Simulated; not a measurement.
## H interstitial started at a bond centre (zinc-blende InAs host)

The numbers are results of PBE, PAW (plane waves to 420 eV), not measurements. Set-up: 64-site cell; 2×2×2 shifted k-points; start: bond centre of In and As, 2.68 Å; no spin–orbit coupling; the functional closes the host's gap; energies good to tenths of an eV.

Neighbours after relaxation, in Å: of the H atom: As 1.55, In 2.17, In 3.37, In 3.37, In 3.37.

The name describes the start; the neighbours show where the atoms ended.

```csv
charge,moment (μB),largest move off a lattice site (Å)
0†,quenched,0.62
```

† Not settled in this cell, so no level is given: charge 0: a level filled in part.

Starting moments that weren't kept: charge 0 began with 1 μB and ended with 0.0.

This is one start in one charge state, so it doesn't show which site is lowest in energy.
